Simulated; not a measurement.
Start of a relaxation of hcp Y (1 1 0) on wurtzite ZnO (0 0 1) (film strained to the substrate, started from cuts of the bulks and a machine-learned relaxation; slabs Zn24O24 and Y10, which can lie off the formulas), prepared with a machine-learned potential:

```
CELL_PARAMETERS angstrom
      6.55898     0.00000    -0.04395
      0.00000     5.68024    -0.04675
     -2.37285    -1.16784    25.56773
ATOMIC_POSITIONS crystal
  Zn 0.38038 0.16058 0.98440
  Zn 0.10517 0.38813 0.03921
  Zn 0.13915 0.91017 0.04031
  Zn 0.83447 0.66210 0.98829
  Zn 0.78582 0.20887 0.13264
  Zn 0.30225 0.21045 0.13898
  Zn 0.54392 0.70857 0.13224
  Zn 0.03465 0.71069 0.13891
  O  0.53276 0.37366 0.11700
  O  0.04102 0.37187 0.11392
  O  0.27460 0.87209 0.11325
  O  0.78597 0.87355 0.11720
  O  0.82616 0.22915 0.21558
  O  0.32346 0.22410 0.21819
  O  0.56985 0.72910 0.21543
  O  0.07622 0.72504 0.21816
  Zn 0.58429 0.40106 0.23750
  Zn 0.08249 0.39689 0.24072
  Zn 0.33464 0.89722 0.24136
  Zn 0.82904 0.90029 0.23720
  Zn 0.87215 0.25394 0.34123
  Zn 0.37517 0.25837 0.34274
  Zn 0.62618 0.75410 0.34188
  Zn 0.12170 0.75593 0.34213
  O  0.61423 0.41688 0.31878
  O  0.11579 0.41689 0.32060
  O  0.36622 0.91786 0.32153
  O  0.86444 0.91584 0.31844
  O  0.90573 0.27422 0.42128
  O  0.40571 0.27835 0.42394
  O  0.65905 0.77340 0.42264
  O  0.15528 0.77320 0.42295
  Zn 0.66871 0.44529 0.44508
  Zn 0.16022 0.44623 0.44574
  Zn 0.41482 0.94482 0.44267
  Zn 0.91587 0.95087 0.44500
  Zn 0.95329 0.29326 0.56074
  Zn 0.44921 0.30825 0.54214
  Zn 0.70622 0.79716 0.54329
  Zn 0.20558 0.80235 0.54478
  O  0.70365 0.45479 0.52639
  O  0.18204 0.45782 0.52839
  O  0.44771 0.96525 0.52382
  O  0.94773 0.97053 0.52551
  O  0.96664 0.27530 0.64093
  O  0.41458 0.37002 0.68562
  O  0.89693 0.85757 0.70149
  O  0.40445 0.86650 0.67997
  Y  0.66857 0.12236 0.66529
  Y  0.12169 0.60899 0.66597
  Y  0.19631 0.12097 0.71775
  Y  0.61712 0.63969 0.73114
  Y  0.81850 0.12282 0.79911
  Y  0.15477 0.62691 0.80439
  Y  0.35641 0.13355 0.86413
  Y  0.70782 0.63335 0.87071
  Y  0.88865 0.14589 0.94015
  Y  0.27367 0.64729 0.94358
```

These are PBE (plane waves to 420 eV, PAW) values and carry that method's errors. Scalar-relativistic, without spin–orbit coupling; the runs are not spin-polarised. Its k-point mesh 4×5×1, Fermi–Dirac width 0.05 eV.

Held fixed: cell quantities a, b, gamma; free forces relaxed under 0.04 eV/Å.

Task: What does it relax into, and how much energy is released?

Result: The energy falls by 3.537 eV, and the end has space group P1.

```
CELL_PARAMETERS angstrom
      6.55568    -0.00221    -0.21262
     -0.00108     5.67952    -0.10180
     -3.02876    -1.41505    25.56620
ATOMIC_POSITIONS crystal
  Zn 0.11361 0.15481 0.94052
  Zn 0.40575 0.20303 0.01701
  Zn 0.08570 0.84045 0.02605
  Zn 0.69017 0.83845 0.02560
  Zn 0.70415 0.17111 0.12982
  Zn 0.21702 0.17393 0.12869
  Zn 0.45594 0.66373 0.12387
  Zn 0.96342 0.67752 0.13258
  O  0.44399 0.32143 0.09816
  O  0.94438 0.33358 0.10300
  O  0.19105 0.83229 0.10403
  O  0.69969 0.82959 0.10481
  O  0.75723 0.19854 0.20757
  O  0.25774 0.19884 0.20691
  O  0.50525 0.69447 0.20445
  O  0.00903 0.69635 0.20978
  Zn 0.52209 0.37606 0.23295
  Zn 0.02379 0.36881 0.23403
  Zn 0.27654 0.87270 0.23214
  Zn 0.76738 0.87118 0.23222
  Zn 0.83392 0.23979 0.33758
  Zn 0.33696 0.23999 0.33774
  Zn 0.58465 0.74160 0.33646
  Zn 0.08395 0.74200 0.33510
  O  0.57011 0.39941 0.31191
  O  0.07090 0.39675 0.31285
  O  0.32113 0.90072 0.31112
  O  0.81837 0.90032 0.31114
  O  0.88146 0.26757 0.41752
  O  0.38571 0.26804 0.41767
  O  0.63250 0.76973 0.41532
  O  0.13162 0.76846 0.41408
  Zn 0.64759 0.45104 0.44075
  Zn 0.14585 0.44759 0.43893
  Zn 0.39635 0.93586 0.44156
  Zn 0.89952 0.93600 0.44173
  Zn 0.94984 0.30361 0.53293
  Zn 0.45426 0.30445 0.53238
  Zn 0.71680 0.83437 0.55682
  Zn 0.21743 0.81227 0.55580
  O  0.69688 0.48486 0.52331
  O  0.19410 0.46969 0.51973
  O  0.44105 0.96519 0.52040
  O  0.95077 0.96442 0.52058
  O  0.04733 0.38325 0.68643
  O  0.55147 0.38368 0.68885
  O  0.05725 0.88754 0.70262
  O  0.55748 0.88828 0.70301
  Y  0.78849 0.11084 0.66814
  Y  0.28714 0.64371 0.66816
  Y  0.32877 0.16680 0.73144
  Y  0.82526 0.62972 0.73078
  Y  0.97806 0.20269 0.83458
  Y  0.33174 0.68288 0.82845
  Y  0.51388 0.19278 0.89285
  Y  0.83389 0.71973 0.91605
  Y  0.86968 0.33783 0.01971
  Y  0.34307 0.66010 0.95366
```
